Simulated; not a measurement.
Related cells compared by their Bader charge of S.

Cell A: a supercell of 72 sites of AlN (wurtzite, P6₃mc) with S on a N site (4 Al at 2.22–2.30 Å); an odd number of electrons; spin state with PBE: net moment 1.0 μB a cell, k-point mesh 3×3×2.
```xyz
72
Lattice="9.3906 0.0000 0.0000 -4.6953 8.1325 0.0000 0.0000 0.0000 10.0361" Properties=species:S:1:pos:R:3 pbc="T T T"
Al     1.5583     0.8870     2.5195
Al    -0.0128     1.8035     5.0175
N      1.5400     0.8480     4.4368
N     -0.0053     1.8078     1.9382
Al     1.5370     0.9028     7.5580
Al    -0.0109     1.8047    10.0608
N      1.5423     0.9050     9.4535
N     -0.0039     1.8085     6.9317
Al    -0.0208     3.6221     2.5199
Al    -1.6528     4.5722     5.0439
N     -0.0637     3.6258     4.4365
N     -1.5704     4.5223     1.9011
Al    -0.0176     3.5959     7.5579
Al    -1.5666     4.5203    10.0365
N     -0.0131     3.5993     9.4534
N     -1.5444     4.5118     6.9700
Al    -1.5594     6.3323     2.4856
Al    -3.1306     7.1311     5.0435
N     -1.5123     6.3592     4.3747
N     -3.1323     7.2276     1.9013
Al    -1.5737     6.3237     7.5320
Al    -3.1322     7.2319    10.0362
N     -1.5664     6.3282     9.4437
N     -3.1283     7.2552     6.9698
Al     4.6912     0.9000     2.4962
Al     3.1140     1.5526     5.1168
N      4.7035     0.8806     4.4171
N      3.1217     1.7716     1.8656
Al     4.7106     0.8959     7.5383
Al     3.1225     1.7706     9.9970
N      4.7011     0.8983     9.4316
N      3.1223     1.7828     6.9835
Al     3.1290     3.6174     2.1592
Al     1.3331     4.6371     5.1169
S      3.1955     3.6562     4.4190
N      1.5268     4.5342     1.8656
Al     3.1187     3.6114     7.5349
Al     1.5264     4.5350     9.9973
N      3.1141     3.6087     9.4732
N      1.5370     4.5287     6.9835
Al     1.5568     6.3290     2.4962
Al     0.0064     7.2360     5.0058
N      1.5464     6.3493     4.4167
N      0.0037     7.2346     1.8931
Al     1.5631     6.3477     7.5382
Al    -0.0028     7.2308    10.0319
N      1.5603     6.3385     9.4313
N     -0.0044     7.2301     6.9237
Al     7.8144     0.9009     2.5176
Al     6.2580     1.8042     5.0069
N      7.8146     0.9008     4.4262
N      6.2528     1.7947     1.8974
Al     7.8232     0.9059     7.5187
Al     6.2619     1.7991    10.0331
N      7.8245     0.9065     9.4331
N      6.2566     1.8114     6.9256
Al     6.2549     3.6060     2.4749
Al     5.0790     4.7433     5.1778
N      6.2897     3.5528     4.3569
N      4.7187     4.5351     1.8298
Al     6.2803     3.6116     7.5493
Al     4.7186     4.5350     9.9671
N      6.2743     3.6012     9.4437
N      4.6920     4.5197     7.0350
Al     4.6820     6.3303     2.4748
Al     3.1233     7.2336     5.0068
N      4.6537     6.3866     4.3570
N      3.1126     7.2337     1.8974
Al     4.6994     6.3492     7.5491
Al     3.1210     7.2394    10.0333
N      4.6877     6.3492     9.4436
N      3.1288     7.2288     6.9255
```

Cell B: a supercell of 72 sites of AlN (wurtzite, P6₃mc) with S off the lattice sites (3 N at 2.11 Å and 6 Al at 2.16–2.48 Å); spin state with PBE: parallel moments, net moment 2.0 μB a cell, k-point mesh 3×3×2.
```
CELL_PARAMETERS angstrom
      9.39063     0.00000     0.00000
     -4.69532     8.13253     0.00000
      0.00000     0.00000    10.03608
ATOMIC_POSITIONS crystal
  Al 0.22136 0.11005 0.24833
  Al 0.11028 0.22213 0.49719
  N  0.22196 0.11122 0.43804
  N  0.10901 0.22149 0.19104
  Al 0.21961 0.10649 0.74465
  Al 0.09492 0.21445 0.00460
  N  0.20421 0.07568 0.93600
  N  0.10768 0.22083 0.68560
  Al 0.22136 0.44529 0.24833
  Al 0.11054 0.55613 0.49738
  N  0.22196 0.44471 0.43804
  N  0.10952 0.55715 0.19367
  Al 0.21962 0.44710 0.74466
  Al 0.10354 0.56315 0.00512
  N  0.20424 0.46256 0.93601
  N  0.10933 0.55734 0.68543
  Al 0.22324 0.77861 0.25190
  Al 0.11054 0.88839 0.49738
  N  0.22339 0.77869 0.43996
  N  0.10952 0.88635 0.19366
  Al 0.22049 0.77724 0.74858
  Al 0.10354 0.87437 0.00512
  N  0.22169 0.77785 0.94032
  N  0.10933 0.88596 0.68543
  Al 0.55655 0.11013 0.25067
  Al 0.44455 0.22212 0.49717
  N  0.55605 0.11063 0.43953
  N  0.44518 0.22148 0.19106
  Al 0.55538 0.11131 0.74737
  Al 0.45220 0.21430 0.00464
  N  0.55804 0.10864 0.93843
  N  0.44585 0.22081 0.68557
  Al 0.55660 0.44529 0.24832
  Al 0.44455 0.55640 0.49717
  N  0.55545 0.44471 0.43803
  N  0.44518 0.55767 0.19106
  Al 0.56019 0.44708 0.74460
  Al 0.45215 0.57187 0.00464
  N  0.59099 0.46247 0.93594
  N  0.44586 0.55902 0.68558
  Al 0.55655 0.78039 0.25067
  Al 0.44421 0.88910 0.50027
  N  0.55604 0.77939 0.43953
  N  0.44411 0.88905 0.18927
  Al 0.55538 0.77805 0.74737
  Al 0.44277 0.88838 0.99842
  N  0.55803 0.78337 0.93843
  N  0.44370 0.88884 0.69042
  Al 0.88630 0.11014 0.25066
  Al 0.77759 0.22246 0.50027
  N  0.88729 0.11063 0.43954
  N  0.77763 0.22256 0.18927
  Al 0.88864 0.11131 0.74737
  Al 0.77832 0.22390 0.99842
  N  0.88336 0.10866 0.93843
  N  0.77785 0.22298 0.69043
  Al 0.88805 0.44342 0.25190
  Al 0.77828 0.55613 0.49737
  N  0.88799 0.44328 0.43996
  N  0.78029 0.55713 0.19366
  Al 0.88945 0.44619 0.74858
  Al 0.79227 0.56312 0.00513
  N  0.88884 0.44499 0.94032
  N  0.78073 0.55735 0.68542
  Al 0.88805 0.77861 0.25190
  Al 0.77758 0.88909 0.50027
  N  0.88799 0.77868 0.43995
  N  0.77763 0.88905 0.18927
  Al 0.88944 0.77723 0.74858
  Al 0.77831 0.88839 0.99842
  N  0.88883 0.77782 0.94032
  N  0.77785 0.88884 0.69042
  S  0.33324 0.33360 0.90887
```

All numbers come from an electronic-structure code, plane waves with PAW, the program's default PAW set, cutoff 420 eV. The structures are at rest with PBE, within the held lattices. Neutral cells; Fermi-Dirac smearing of at most 0.05 eV in the solids, energies taken to zero width. Larger cells are relaxed from a start prepared with the learned potential CHGNet, on a coarser mesh till forces fall under 0.03 eV/Å, which some starts already meet. No structure search was made; lower ones may exist. No search over spin orders was made beyond those shown. Values are for these cell sizes. A dispersion term ran beside these levels; it doesn't touch the electrons. Electrons of density maxima off the nuclei are shared among the atoms. Mean over the atoms, with the range where they differ; positive means electrons lost.

Problem. Predict the Bader charge of S (e) of each cell with PBE.

Solution. 
| system | PBE |
|---|---|
| A | -1.70 |
| B | -1.10 |

With PBE the value of B exceeds that of A by 0.6 e.
